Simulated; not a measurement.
## Pt on the 1x1 (110) surface of zinc-blende InP (cut with top plane In + P), one in a 2x1 cell, started at the site 'top P'

Host crystal: zinc-blende InP, with a band gap (PBE, scalar-relativistic without spin-orbit coupling).

All values below come from PBE (plane waves to 420 eV, PAW).

Model: 21-atom slab, 8.9 Å thick at the start under the adsorbate (thin: gaps and levels are the slab's own), 3x4x1 mesh, Fermi-Dirac 0.01 eV, dipole correction, 8 atoms held, the rest relaxed; held to the start's symmetry, so lower structures may exist; spin-polarised, no spin-orbit, no U, no dispersion correction. The starting moment vanished. At the end it is bonded to 3 In + 3 P. In PBE it is, or lies within 0.03 eV of, the lowest of the starts that converged.

| Quantity | Value |
|---|---|
| energy of the end state, in which the adsorbate ended below the top plane of the host, against an atom of fcc Pt | 1.02 eV |
| change of the step from the bottom to the top vacuum level, against the clean slab | 0.007 eV |
| energy released by relaxation | 2.32 eV |
| height of the binding atom over the mean of the host atoms within 0.3 Å of the top one | -1.634 bohr |
| magnetic moment of the cell | 0.00 μB |
| largest move of a host atom | 0.68 Å |
| note | in the relaxation the adsorbate left its starting site by 2.9 Å |
| cost | about 2.6 core-hours (a rough figure) |

A negative adsorption energy means that the adsorbate is more stable on the surface than in its reference.
